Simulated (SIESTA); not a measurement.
# Short convergence ladders for LiCl (Fm-3m, 2 atoms in the cell)

```xyz
2
Lattice="0.0000 2.5777 2.5777 2.5777 0.0000 2.5777 2.5777 2.5777 0.0000" Properties=species:S:1:pos:R:3 pbc="T T T"
Li     0.0000     0.0000     0.0000
Cl     2.5777     2.5777     2.5777
```

Base method: GGA PBEsol, numerical atomic orbitals DZP, PseudoDojo PBEsol standard norm-conserving potentials (rewritten from UPF to PSML) run with SIESTA.

Base settings: XC.functional = GGA; XC.authors = PBEsol; potentials = PseudoDojo PBEsol standard; PAO.BasisSize = DZP; PAO.EnergyShift = 0.01 Ry; MeshCutoff = 350 Ry; kgrid.MonkhorstPack = 8 8 8; OccupationFunction = FD; ElectronicTemperature = 580.23 K; PAO.Polarization.NonPerturbative = true.

Core times come from one kind of shared machine, to one figure; runs under 30 s give none.

**The force threshold of a relaxation**

On LiCl (I4mm, 2 atoms in the cell): one atom moved by 0.15 angstrom.

In this ladder: MD.TypeOfRun = Broyden; MD.Steps = 40.

The mesh stays at the base's, so the ladder's end is converged at best in this setting alone.

Only quantities that move along the ladder and can be compared are tabulated.

| MD.MaxForceTol | free energy less the last step's (meV/atom) | largest force left (eV/Å) | relaxation steps | core time / last (rough) |
|---|---|---|---|---|
| 0.2 eV/Ang | 5.70 | 0.1647 | 1 | – |
| 0.1 eV/Ang | 0.34 | 0.0398 | 3 | 0.6 |
| 0.05 eV/Ang | 0.34 | 0.0398 | 3 | 0.5 |
| 0.03 eV/Ang | 0.05 | 0.0161 | 4 | 0.6 |
| 0.02 eV/Ang | 0.05 | 0.0161 | 4 | 0.6 |
| 0.01 eV/Ang | 0.00 | 0.0023 | 5 | 0.8 |
| 0.005 eV/Ang | 0.00 | 0.0023 | 5 | 0.7 |
| 0.002 eV/Ang | 0.00 | 0.0009 | 7 | 0.8 |
| 0.001 eV/Ang | 0.00 | 0.0009 | 7 | 1 |

Coarsest MD.MaxForceTol that holds the largest force left within 0.005 eV/Å of the last step, with all finer ones: 0.01 eV/Ang; the step before is off by 0.015 eV/Å.

Coarsest MD.MaxForceTol that holds the free energy within 1 meV/atom of the last step, with all finer ones: 0.1 eV/Ang; the step before is off by 5.7 meV/atom.

Two neighbours can agree and both be off: 0.1 eV/Ang and 0.05 eV/Ang differ by 0.00 meV/atom in the free energy, yet lie about 0.34 meV/atom from the last step.

**The size of a vacancy's supercell**

On LiCl (Fm-3m, 4 atoms in the cell), and larger cells.

Steps: 2 x 1 x 1 supercell, one Li atom taken out, nothing relaxed; 2 x 2 x 1 supercell, one Li atom taken out, nothing relaxed; and so on, with the mesh thinned in proportion. The cells are neutral and run without spin polarization, though taking out one Li atom leaves an odd number of electrons; a spin-polarized state, not tried here, may lie lower.

Only quantities that move along the ladder and can be compared are tabulated.

| atoms | energy of the cell with the vacancy less the whole one (holds the removed atom on the program's zero: only its change counts) (eV) | core time / last (rough) |
|---|---|---|
| 4 | 199.573 | – |
| 8 | 199.513 | – |
| 16 | 199.507 | 0.3 |
| 24 | 199.532 | 0.4 |
| 36 | 199.556 | 1 |

Smallest size that holds the energy of the cell with the vacancy less the whole one (holds the removed atom on the program's zero: only its change counts) within 0.02 eV: not settled: the last two steps still differ by 0.023 eV, over half the tolerance, so the ladder does not show it.

On the base run: the starting cell has typed, rounded lattice constants, without a prior relaxation at this level. Its lattice was rescaled by up to half a per cent. Values carry the incompleteness of an atom-centred basis.
